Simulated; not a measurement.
A bare W wire along [110], 9 atoms a period, relaxed period 4.201 Å, atoms relaxed at each strain.

| strain | energy (meV a period) | axial force (nN) |
|---|---|---|
| -0.015 | +14.9 | -0.70 |
| +0.015 | +21.5 | +1.13 |

All values below come from PBE (plane waves to 420 eV, PAW). Mesh 1×1×14. No spin polarisation, so a magnetic state wasn't tested. Isolated but for its images some 11 Å away. An idealised model, cut from the bulk lattice. Symmetry and one short period hold its shape; lower forms weren't sought. Values not marked SOC lack spin–orbit coupling. Buckling under compression is shut out by symmetry and the short period. Energies are free energies at a Fermi–Dirac width of 0.05 eV, from the unstrained cell.

Largest distance between nuclei across the axis 5.0 Å.

Q: Work out the axial stiffness dF/dε in two ways, and what it means for a modulus.

A: From the forces: (+1.13 − (-0.70))/0.030 = 61.0 nN. From the energies: (E₊ + E₋)/(ε² c) = 0.0364 eV/(0.015² × 4.201 Å) = 38.51 eV/Å = 61.7 nN. The two agree to within 2 %. A modulus needs an area, which is a convention at this size: a disc as wide as the nuclei (5.0 Å) gives 311 GPa, one 2.5 Å wider 138 GPa.
